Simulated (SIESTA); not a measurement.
A working SIESTA input for Rb₃Mg (I4/mmm, 4 atoms in the cell) (DFT, GGA PBEsol, numerical atomic orbitals TZP, PseudoDojo PBEsol standard norm-conserving potentials (rewritten from UPF to PSML)):

```
# files in the folder: Rb.psml Mg.psml (PseudoDojo PBEsol standard)
SystemName  Rb3Mg
SystemLabel siesta

NumberOfAtoms                4
NumberOfSpecies              2
%block ChemicalSpeciesLabel
  1 37 Rb
  2 12 Mg
%endblock ChemicalSpeciesLabel
LatticeConstant              1.0 Bohr
%block LatticeVectors
    -6.098646982    6.098646982   11.692822126
     6.098646982   -6.098646982   11.692822126
     6.098646982    6.098646982  -11.692822126
%endblock LatticeVectors
AtomicCoordinatesFormat      Ang
%block AtomicCoordinatesAndAtomicSpecies
     0.000000000    0.000000000    6.187575000  1
    -0.000000000    3.227265000    3.093787500  1
     3.227265000    0.000000000    3.093787500  1
     0.000000000    0.000000000    0.000000000  2
%endblock AtomicCoordinatesAndAtomicSpecies

XC.functional                GGA
XC.authors                   PBEsol
PAO.BasisSize                TZP
PAO.EnergyShift              0.005 Ry
MeshCutoff                   400 Ry
%block kgrid.MonkhorstPack
    7   0   0  0.0
    0   7   0  0.0
    0   0   7  0.0
%endblock kgrid.MonkhorstPack
OccupationFunction           FD
ElectronicTemperature        0.1 eV

MaxSCFIterations             150
SCF.Mixer.Method             Pulay
SCF.Mixer.Weight             0.25
SCF.Mixer.History            6
SCF.DM.Tolerance             1.0E-04
Diag.ParallelOverK           true
WriteForces                  true
Charge.Mulliken              end
```

The run converged in 8 iterations: free energy E − TS -3819.0127 eV; Fermi level (on the code's own zero) -2.90 eV; pressure 0.06 GPa. Each of these slips is then made, one at a time:

(1)
```diff
-MaxSCFIterations             150
+MaxSCFIterations             3
+SCF.MustConverge             false
```

(2)
```diff
-    7   0   0  0.0
-    0   7   0  0.0
-    0   0   7  0.0
+    1   0   0  0.0
+    0   1   0  0.0
+    0   0   1  0.0
```

(3)
```diff
-SystemName  Rb3Mg
+SystemName  siesta
-LatticeConstant              1.0 Bohr
+LatticeConstant              1.0 Ang
```

Task: What happens in each case?

Result: 
(1) An iteration limit that is too low, with the stop on failure switched off. The run ended unconverged after 3 iterations.

(2) A single k-point for a small metallic cell. The run converged in 9 iterations without an error; against the sound input the free energy goes up by 536 meV/atom and the pressure goes from 0.06 to 1.38 GPa.

(3) Cell lengths in the wrong unit (bohr against Å). The run converged in 9 iterations without an error; against the sound input the free energy rises by 634 meV/atom, the pressure hardly changes (0.06 to 0.00 GPa) and the largest force goes from 0.000 to 0.113 eV/Å.

The starting cell comes from a database of computed structures (which also holds hypothetical and non-ambient phases and stackings), without a prior relaxation at this level. Values carry the incompleteness of an atom-centred basis.

Left out of this page: 3 runs of the series outside the window shown, repeating another row's setting, or not comparable; 1 run of the series stopped by limits of time or memory.
